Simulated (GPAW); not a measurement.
Several settings converged on Sn (Immm, 1 atom in the cell)

```xyz
1
Lattice="-1.6963 1.9605 2.1142 1.6963 -1.9605 2.1142 1.6963 1.9605 -2.1142" Properties=species:S:1:pos:R:3 pbc="T T T"
Sn     0.0000     0.0000     0.0000
```

Base method: PBEsol, GPAW PAW datasets PBEsol (made by gpaw-setup) (plane waves; GPAW 25.7.0).

Base settings: mode = pw; ecut = 550 eV; xc = PBEsol; kpts = 6 6 6; mesh shift (steps) = 0 0 0; occupations.name = fermi-dirac; occupations.width = 0.1 eV; nbands = -7; convergence.forces = 0.001 eV/Å; symmetry.symmorphic = false.

The count of work is k-points × plane waves × bands × iterations; it is no time. 

**The k-point mesh at a smearing width of 0.05 eV**

In this ladder: occupations.width = 0.05 eV.

The second cell is the first with its lattice scaled by 0.98.

Only quantities that move along the ladder and can be compared are tabulated.

```csv
kpts,free energy less the last step's (meV/atom),energy of the compressed cell less the first (meV/atom),pressure (GPa),count of work / last
5 5 5,121.05,-11.13,-2.41,0.021
7 7 7,-21.79,-12.32,-2.76,0.055
8 8 8,-12.94,-22.75,-3.60,0.070
12 12 12,2.78,-17.52,-3.18,0.24
17 17 17,1.64,-19.67,-3.35,0.59
20 20 20,0.00,-19.54,-3.36,1.0
```

Coarsest kpts that holds the pressure within 0.2 GPa of the last step, with all finer ones: 12 12 12, at 0.24 of the last step's count of work; the step before is off by 0.24 GPa.

Coarsest kpts that holds the energy of the compressed cell less the first within 1 meV/atom of the last step, with all finer ones: 17 17 17; the step before is off by 2.0 meV/atom.

State of the free energy at the end of the ladder: still drifting one way, by 2.8 meV/atom over the last two steps, so the last step is no safe reference.

**The width of Methfessel-Paxton smearing**

In this ladder: kpts = 10 10 10; occupations.name = methfessel-paxton; occupations.order = 1.

Narrow widths need finer meshes than wide ones, so the last steps can hold mesh noise.

Only quantities that move along the ladder and can be compared are tabulated; pressure and forces are left out, as mesh noise rules them at narrow widths.

| occupations.width | free energy less the last step's (meV/atom) |
|---|---|
| 1 eV | -3.54 |
| 0.5 eV | 0.39 |
| 0.3 eV | -0.28 |
| 0.1 eV | 0.00 |

Widest occupations.width that holds the free energy within 1 meV/atom of the last step, with all finer ones: 0.5 eV; the step before is off by 3.5 meV/atom.

**The setting conv density**

In this ladder: convergence.forces = default. Moved along: convergence.energy, convergence.eigenstates.

The mesh stays at the base's, so the ladder's end is converged at best in this setting alone.

Only quantities that move along the ladder and can be compared are tabulated.

```tsv
convergence.density	free energy less the last step's (meV/atom)	pressure (GPa)
0.01 e/electron	-3.54	-5.75
0.001 e/electron	0.01	-2.99
0.0001 e/electron	0.00	-2.97
1e-06 e/electron	0.00	-2.99
1e-07 e/electron	0.00	-2.99
```

Coarsest convergence.density that holds the free energy within 1 meV/atom of the last step, with all finer ones: 0.001 e/electron; the step before is off by 3.5 meV/atom.

Coarsest convergence.density that holds the pressure within 0.2 GPa of the last step, with all finer ones: 0.001 e/electron; the step before is off by 2.8 GPa.

On the base run: the starting cell comes from a database of computed structures (which also holds hypothetical and non-ambient phases and stackings), without a prior relaxation at this level. Its lattice was rescaled by up to half a per cent.

Left out of this page: 2 runs of the series outside the window shown, repeating another row's setting, or not comparable.
